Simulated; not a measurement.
Band structure of Ba₂FeTeO₆ (Fm-3m, 10 atoms in the cell).

```
Ba2FeTeO6
1.0
    0.00000     4.13303     4.13303
    4.13303     0.00000     4.13303
    4.13303     4.13303     0.00000
Ba Fe Te O
2 1 1 6
Direct
  0.25000   0.25000   0.25000
  0.75000   0.75000   0.75000
  0.50000   0.50000   0.50000
  0.00000   0.00000   0.00000
  0.74910   0.25090   0.25090
  0.25090   0.74910   0.74910
  0.25090   0.74910   0.25090
  0.74910   0.25090   0.74910
  0.25090   0.25090   0.74910
  0.74910   0.74910   0.25090
```
Moments meant for the start (each program seeds them in its own way; μB, in the order of the atoms Ba Ba Fe Te O O O O O O): 0.0 0.0 4.0 0.0 0.0 0.0 0.0 0.0 0.0 0.0.

Method of the run: PBE+U (plane waves, PAW).

Settings: kpoints.mp_grid.grid = 5 5 5; hamiltonian.xc = pbe; hamiltonian.pseudopotentials = {kind: paw} (the program's default PAW files); hamiltonian.hubbard.sites = [{species: Fe, l: d, u_eff: 5.3}] eV; magnetization.spin_polarized = true; scf.occupations.method = methfessel_paxton; scf.occupations.width = 0.1 eV; kpoints.band_path.npoints = 16.

The starting cell was generated: these elements placed on a structure prototype, without a prior relaxation; it need not be a known phase or ordering of this composition. Spin-orbit coupling is off. With one magnetic atom in the cell only a parallel order is possible. With U or open f shells several self-consistent states can exist.

These are the values that this program gave, and no reference: magnets with a U can end in a higher state.

Levels in eV from the Fermi level, bands 43 to 50 of the first spin channel:
```tsv
point	43	44	45	46	47	48	49	50
Γ	-1.52	-1.49	-1.49	-1.49	-1.27	3.33	3.33	3.33
X	-2.22	-2.22	-1.53	-1.53	1.81	5.04	5.04	5.34
W	-2.28	-2.00	-1.90	-1.90	1.70	5.02	5.26	5.26
K	-2.27	-2.11	-1.96	-1.57	1.63	4.70	5.28	5.42
L	-1.94	-1.94	-1.73	-1.73	0.63	3.52	5.10	5.10
U	-2.27	-2.11	-1.96	-1.57	1.63	4.70	5.28	5.42
```

Bands cross the Fermi level along this path, so the cell is metallic at this level.

The net moment of the cell came out as 4.24 μB.

Keys are those of the program.
